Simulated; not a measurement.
Surface energy of the (331) surface of fcc Al in its 1x1 cell, outermost plane spacing 0.93 Å in the ideal cut, worked from total energies, which count from the potentials' own zero.

Calculation: PBEsol, at the PBE geometry (plane waves to 420 eV, PAW).

Model: 12-atom slab, 10.2 Å thick at the start (thin: gaps and levels are the slab's own), 13x6x1 mesh, Fermi-Dirac 0.1 eV, dipole correction, single point; on the structure that PBE left under its start's symmetry; no spin, no spin-orbit, no U.

```json
[
 {"quantity": "slab, Al12", "value": "-6292.0571 eV"},
 {"quantity": "bulk cell, Al, on the slab's in-plane mesh", "value": "-524.5460 eV"},
 {"quantity": "area of one face", "value": "17.803 Å²"}
]
```

### Question
What surface energy follows, as the mean over the slab's two faces?

### Answer
the slab holds N = 12 bulk cells, so E(slab) − N·E(bulk) = 2.495 eV. Divided by 2A = 35.61 Å² this is 70.1 meV/Å², and with 1 eV/Å² = 16.02 J/m², γ = 1.12 J/m².
